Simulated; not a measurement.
Defect migration in zinc-blende GaAs: interstitial Cu, charge state +1. Method: PBE, PAW (plane waves to 420 eV).

64-site cell at the relaxed PBE lattice, one k-point at (0.250, 0.250, 0.250), smearing 0.05 eV, spin-restricted, no finite-size correction. No zero-point or tunnelling terms. PBE gaps are too small, and in this host the defect's levels may merge with the bands. The charge state is imposed; whether it is stable for some Fermi level was not computed. Sites that were not tried may lie lower.

Barriers: single points on a 2×2×2 k-point mesh shifted by half a step at the bands' geometries.

The step: Cu moves alone to another site; the atom moves 3.32 Å along (0.40, 0.40, 0.10) of the unit cell; the moving atom starts with neighbours As at 2.43, 2 As at 2.44; Ga at 2.54, 2 Ga at 2.56 Å and ends with As at 2.51, 3 As at 2.54; 3 Ga at 2.89, 3 Ga at 2.93 Å.

Task: What is the computed migration barrier of this step (PBE, PAW)?

Result: 0.19 eV, counted from the starting site. At the saddle the moving atom has neighbours As at 2.75, 2 As at 2.81, 2 As at 2.95, As at 3.01; 2 Ga at 2.54, Ga at 2.57, Ga at 2.69 Å. The saddle point's order was not checked, and it lies on a symmetry element of the cell, where a band can be held.
